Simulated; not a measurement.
System: spinel ZnAl₂O₄. Method: LDA (plane waves, PAW).

Numerical settings: plane-wave cutoff 520 eV, 8×8×8 k mesh, Fermi–Dirac smearing 0.01 eV, scalar-relativistic PAW data made under PBE.

Shape and atoms are relaxed at each volume.

The direct gap at Γ against volume; x = 100 ln(V/9.163 Å³). One gap is withheld.

```tsv
V (Å³/atom)	x	gap (eV)
8.797	-4.08	4.576
8.980	-2.02	4.416
9.163	0.00	4.260
9.347	1.99	4.108
9.530	3.93	?
```

Fit a straight line to the rows shown, give the volume deformation potential and predict the withheld gap.

Means of the 4 rows: x̄ = -1.027, ȳ = 4.3400 eV. Σ(x − x̄)(y − ȳ) = -1.5781 and Σ(x − x̄)² = 20.464, so the slope is -0.0771 eV per unit of x, and dE_g/d ln V = -7.7 eV. At x = 3.93: 4.3400 + (-0.0771) × (3.93 − (-1.027)) = 3.958 eV. The run gives 3.961 eV, 0.003 eV above the line.

Note: the bulk modulus comes from volumes at which shape and atoms were relaxed.

The program is a quantum-chemistry and plane-wave code.
